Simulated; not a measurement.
A structure of hcp Ti (0 0 1) on corundum In2O3 (0 0 1), one O vacancy in the substrate at each interface (film strained to the substrate, started from cuts of the bulks and a machine-learned relaxation) off equilibrium:

```
CELL_PARAMETERS angstrom
      5.57570     0.00000     0.00549
      2.78785     4.82870    -0.00043
      2.34567     0.78349    25.07034
ATOMIC_POSITIONS crystal
  In 0.59496 0.64031 0.10168
  In 0.92009 0.97936 0.13407
  In 0.41531 0.32630 0.04207
  In 0.23368 0.30174 0.20131
  O  0.87715 0.35125 0.16362
  O  0.56672 0.93858 0.16194
  O  0.93024 0.71831 0.06777
  O  0.27927 0.64037 0.16565
  O  0.20741 0.02066 0.07065
  In 0.86660 0.95812 0.29925
  In 0.19145 0.28846 0.32687
  In 0.55777 0.63512 0.22767
  In 0.50226 0.60935 0.40029
  O  0.15021 0.65041 0.36191
  O  0.91337 0.59567 0.26339
  O  0.84551 0.24818 0.36197
  O  0.21238 0.99776 0.26340
  O  0.54510 0.95041 0.36249
  O  0.51256 0.29439 0.26293
  In 0.13913 0.25879 0.48864
  In 0.46199 0.57101 0.53103
  In 0.82942 0.93906 0.42366
  In 0.63292 0.91474 0.58468
  O  0.18179 0.88034 0.46506
  O  0.08498 0.53893 0.55255
  O  0.49366 0.29593 0.46323
  O  0.00083 0.15998 0.61663
  O  0.78709 0.60041 0.45756
  Ti 0.65407 0.86869 0.69579
  Ti 0.62069 0.39476 0.63853
  Ti 0.15899 0.88076 0.67099
  Ti 0.13010 0.41778 0.62607
  Ti 0.28812 0.39454 0.73724
  Ti 0.31161 0.85914 0.78021
  Ti 0.82034 0.33917 0.74089
  Ti 0.82112 0.84250 0.78984
  Ti 0.51710 0.81253 0.89055
  Ti 0.54095 0.35517 0.84100
  Ti 0.99184 0.86838 0.89126
  Ti 0.04619 0.33040 0.84920
  Ti 0.31480 0.33390 0.93521
  Ti 0.26270 0.91135 0.99991
  Ti 0.79365 0.34122 0.95371
  Ti 0.84138 0.76951 0.99508
```

Method: PBE (plane waves to 420 eV, PAW). No spin–orbit coupling; the runs are not spin-polarised. Its k-point mesh 6×6×1, Fermi–Dirac width 0.05 eV.

What forces act on the atoms (eV/Å, in the order given), and what is the pressure?


```csv
atom,Fx,Fy,Fz
In1,-0.206,-0.455,0.124
In2,0.051,0.055,-0.071
In3,-0.184,-0.073,0.131
In4,-0.042,0.025,0.086
O5,-0.184,-0.059,0.241
O6,0.219,0.128,0.149
O7,-0.165,0.115,-0.612
O8,-0.092,0.114,0.157
O9,0.174,-0.090,-0.158
In10,0.030,-0.020,-0.005
In11,-0.007,0.021,-0.059
In12,-0.038,-0.058,0.348
In13,0.066,-0.055,-0.326
O14,0.001,0.048,0.053
O15,0.023,-0.060,-0.062
O16,-0.043,-0.117,0.102
O17,0.082,0.094,-0.097
O18,0.072,0.015,0.110
O19,-0.117,-0.033,-0.100
In20,0.126,0.143,0.053
In21,-0.002,0.234,-0.560
In22,0.029,-0.038,0.015
In23,0.077,-0.278,-0.161
O24,0.175,0.298,0.048
O25,-0.499,0.227,0.396
O26,0.096,0.000,-0.148
O27,0.627,-0.419,-0.129
O28,-0.298,-0.227,0.015
Ti29,0.001,-0.390,-0.458
Ti30,0.514,-0.503,0.506
Ti31,-0.589,0.327,-0.063
Ti32,-0.330,0.571,-0.281
Ti33,0.348,-0.178,-0.117
Ti34,0.354,-0.033,0.581
Ti35,-0.128,0.463,0.492
Ti36,-0.633,-0.172,0.453
Ti37,0.593,0.175,-0.234
Ti38,-0.498,0.003,-0.181
Ti39,0.372,-0.351,-0.248
Ti40,0.177,0.240,-0.552
Ti41,-0.276,-0.032,0.292
Ti42,0.071,0.330,0.071
Ti43,-0.015,-0.018,-0.145
Ti44,0.068,0.033,0.346
```

Pressure: 1.76 GPa.
